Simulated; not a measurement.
Starting geometry of a relaxation of a model of amorphous Si18B8C12N26, as a machine-learned potential (CHGNet) left it. It is a model cell: composition and starting density were chosen by hand, and all elements were melted together.

```
B4C6N13Si9
1.0
    9.39974     0.00000     0.00000
    0.00000     9.39974     0.00000
    0.00000     0.00000     9.39974
Si B C N
18 8 12 26
Direct
  0.11546   0.31492   0.02907
  0.46559   0.08274   0.40532
  0.02321   0.99947   0.11005
  0.94033   0.69423   0.60541
  0.70859   0.48958   0.53477
  0.49563   0.60175   0.66636
  0.47112   0.08313   0.66578
  0.47569   0.11300   0.13179
  0.76579   0.76208   0.06242
  0.43671   0.31329   0.96238
  0.92976   0.55568   0.90120
  0.18031   0.52133   0.28888
  0.47090   0.55566   0.40441
  0.34372   0.76136   0.17651
  0.67383   0.10086   0.27860
  0.65719   0.84175   0.51640
  0.93126   0.22603   0.79590
  0.28459   0.34500   0.54225
  0.86224   0.88674   0.29244
  0.89051   0.27302   0.08945
  0.11057   0.70425   0.88024
  0.70326   0.73750   0.78230
  0.43516   0.80788   0.87276
  0.67344   0.37957   0.24147
  0.21147   0.16490   0.79775
  0.00843   0.41584   0.53394
  0.12677   0.49918   0.10424
  0.07906   0.60790   0.01409
  0.16651   0.86702   0.87768
  0.46839   0.77924   0.03747
  0.30377   0.90885   0.83058
  0.26565   0.91782   0.26366
  0.03112   0.30738   0.65358
  0.01175   0.85569   0.36179
  0.11483   0.92100   0.26854
  0.07360   0.98083   0.91751
  0.60155   0.44009   0.71803
  0.64742   0.11043   0.75965
  0.77812   0.66985   0.90504
  0.73673   0.92099   0.36967
  0.02724   0.64156   0.76148
  0.54806   0.37576   0.82160
  0.25815   0.26929   0.92254
  0.77257   0.28846   0.18973
  0.32325   0.04259   0.77085
  0.17157   0.26939   0.66620
  0.59048   0.78218   0.09678
  0.13701   0.41164   0.43355
  0.02873   0.78973   0.47993
  0.91808   0.34955   0.94446
  0.34742   0.61080   0.28428
  0.01510   0.19031   0.12445
  0.58842   0.66291   0.50346
  0.53841   0.74235   0.77865
  0.89170   0.52166   0.53002
  0.86481   0.89655   0.13463
  0.06354   0.09881   0.83103
  0.40280   0.20193   0.53024
  0.34532   0.03996   0.26430
  0.77851   0.78493   0.65517
  0.61854   0.43774   0.36918
  0.51359   0.95652   0.53811
  0.37380   0.50741   0.55730
  0.76934   0.14239   0.77976
```

Method: PBE, scalar-relativistic without spin-orbit coupling (plane waves to 420 eV, PAW). Sampling: the zone centre alone; Fermi-Dirac width 0.02 eV; no spin polarisation. The cell may change its shape at fixed volume.

Cut-offs for bonds: Si-Si 2.60 Å, Si-B 2.28 Å, Si-C 2.19 Å, Si-N 2.14 Å, B-B 1.97 Å, B-C 1.87 Å, B-N 1.80 Å, C-C 1.78 Å, C-N 1.70 Å, N-N 1.70 Å. Two cations that share two anions don't count as bonded, nor two that share one unless they lie closer than Si-Si 2.38 Å, Si-B 2.09 Å, Si-C 2.00 Å, B-B 1.80 Å, B-C 1.71 Å, C-C 1.63 Å.

What does the relaxation do?

The energy falls by 139 meV/atom in 37 steps, and the largest force component goes from 3.68 to 0.027 eV/Å. Self-consistency was reached. Stress components of up to 6.4 GPa stay. Mean coordination at one set of cut-offs (metal atoms count anions alone where O, N, F or Cl are present): Si 3.67 to 3.78, B 3.00 to 3.00, C 2.92 to 3.08, N 2.88 to 2.96. A later run seeded with moments lost them.

Which 6 atoms move most, and how (Å, apart from the cell's own change and a common shift)?


```tsv
atom	dx	dy	dz
Si10	-0.66	-0.05	0.87
N42	0.48	-0.47	-0.77
Si9	-0.34	-0.72	0.37
C30	0.25	0.82	-0.16
Si12	0.52	-0.62	-0.31
N52	-0.63	-0.48	-0.17
```
